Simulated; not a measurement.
A computed series for Mn3SnC: pressure series

Take Mn$_{3}$SnC in the anti-perovskite structure (space group Pm-3m, No. 221; a = 3.840 Å; ferromagnetic; a cell from a computed database, its experimental status unchecked) as the base.

Cell and atoms are relaxed at each pressure.

Method: plane-wave PAW DFT at the PBEsol level (unnamed code 420 eV), no spin-orbit coupling.

Notes on the quantities. enthalpy: H = E + PV relative to the base's energy.

| change | volume per atom | enthalpy | largest site moment |
|---|---|---|---|
| base | 11.33 Å³ | – | 0.92 μB |
| pressure −2 GPa | 11.42 Å³ | -0.14 eV/atom | 0.93 μB |
| pressure −1 GPa | 11.38 Å³ | -0.07 eV/atom | 0.92 μB |
| pressure 0.3 GPa | 11.31 Å³ | +0.02 eV/atom | 0.91 μB |
| pressure 0.7 GPa | 11.30 Å³ | +0.05 eV/atom | 0.91 μB |
| pressure 1.5 GPa | 11.26 Å³ | +0.11 eV/atom | 0.91 μB |
| pressure 3 GPa | 11.19 Å³ | +0.21 eV/atom | 0.90 μB |
| pressure 5 GPa | 11.10 Å³ | +0.35 eV/atom | 0.89 μB |
| pressure 7.5 GPa | 11.00 Å³ | +0.52 eV/atom | 0.87 μB |
| pressure 10 GPa | 10.90 Å³ | +0.69 eV/atom | 0.86 μB |

The magnetic state is the one reached from the starting moments; the real material's order can differ, and small cells can't hold many antiferromagnetic ones. Load acts through the strain it causes; cell and atoms are relaxed under it. Stability against distortions was not tested. No other phases were tried under pressure.
